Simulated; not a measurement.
## Li on the 1x1 (111) surface of fcc Ag, one in a 1x1 cell, started at the site 'hollow Ag-Ag-Ag over Ag at depth 2.4 Å'

Method: PBE (plane waves to 420 eV, PAW).

Set-up: 5 atoms, 7.1 Å thick at the start under the adsorbate (thin: gaps and levels are the slab's own); mesh 12x12x1; 0.1 eV smearing; dipole correction on; 2 atoms held, the rest relaxed; held to the start's symmetry, so lower structures may exist; no spin, no spin-orbit, no U, no dispersion correction. At the end it is bonded to 3 Ag. In PBE it is, or lies within 0.03 eV of, the lowest of the starts that converged.

The adsorption energy against an atom of bcc Li comes out as -219 meV. The work function of the top face comes out as 3.50 eV and the change of the work function comes out as -0.94 eV. The change of the step from the bottom to the top vacuum level, against the clean slab is -0.94 eV, the energy released by relaxation is 0.015 eV and the height of the binding atom over the mean of the host atoms within 0.3 Å of the top one is 210.2 pm. The shortest distances from the binding atom to the Ag atoms of the first, second and third layer from the top are 2.70 Å, 4.51 Å and 7.09 Å, and the largest move of a host atom is 0.05 Å. The cost comes out as very roughly 30 core-seconds.

A negative adsorption energy means that the adsorbate is more stable on the surface than in its reference.
